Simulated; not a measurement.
Surface energy of the (100) surface of fcc Au in its 1x1 cell (the real clean face reconstructs), outermost plane spacing 2.08 Å in the ideal cut, worked from total energies, which count from the potentials' own zero.

Computed with RPBE, at the PBE geometry (plane waves to 420 eV, PAW).

Model: 6-atom slab, 10.4 Å thick at the start (thin: gaps and levels are the slab's own), 13x13x1 mesh, Fermi-Dirac 0.1 eV, dipole correction, single point; on the structure that PBE left under its start's symmetry; no spin, no spin-orbit, no U.

```
quantity                                             value
------------------------------------------  --------------
slab, Au6                                   -78980.1570 eV
bulk cell, Au, on the slab's in-plane mesh  -13163.4748 eV
area of one face                                  8.641 Å²
```

### Question
What surface energy follows, as the mean over the slab's two faces?

### Answer
the slab holds N = 6 bulk cells, so E(slab) − N·E(bulk) = 0.692 eV. Divided by 2A = 17.28 Å² this is 40.0 meV/Å², and with 1 eV/Å² = 16.02 J/m², γ = 0.64 J/m².
